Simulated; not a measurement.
WB$_{2}$ (P6_3/mmc), the program with PBEsol, DFPT electron-phonon coupling, linearised Boltzmann equation. Phonon-limited resistivity 14.7 μΩ·cm at 300 K along y (a = (3.00, 0.00, 0.00) Å; b = (-1.50, 2.60, 0.00) Å; c = (0.00, 0.00, 13.93) Å), 21.1 μΩ·cm at 400 K, current-weighted mean free path 9.6 nm, Drude plasma energy 5.07 eV.

Task: What temperature coefficient of resistance follows, and how does it compare with 1/T?

Result: (ρ₄₀₀ − ρ₃₀₀)/(100 K × ρ₃₀₀) = 4.35×10⁻³ K⁻¹, against 1/T = 3.33×10⁻³ K⁻¹ for a resistivity proportional to T. It lies higher because phonons are still being populated at 300 K; impurities would add a constant and lower it.

Task: What is the classical skin depth at 100 GHz (nonmagnetic, μ₀ = 1.257×10⁻⁶ H/m)?

Result: δ = √(ρ/(π f μ₀)) = 610 nm.

Task: Estimate the resistivity of a 40 nm square wire with diffuse walls from ρ ≈ ρ₀(1 + 3ℓ/4d).

Result: 1 + 0.75 × 9.6/40 = 1.18, so ρ ≈ 17.3 μΩ·cm and a line 1 μm long has 108 Ω. The formula is the free-electron limit for d well above ℓ; grain boundaries add to it.

A metal at this level (no band gap). Only scattering by harmonic phonons is included (no impurities, grain boundaries, electron-electron scattering or thermal expansion). Spin-orbit coupling is left out, which matters with elements this heavy. The run warned that the eigensolver left some states short of its tolerance. Halving the electron mesh (32x32x8) moves the resistivity by up to 1 % at 300 K, the mean free path by up to 3 %. Smearing 0.20 eV; phonons on a 5x5x1 q mesh, which this run doesn't test.

Formula and space group known from diffraction (Crystallography Open Database), not checked to be the room-temperature form: WB2 (P6_3/mmc).
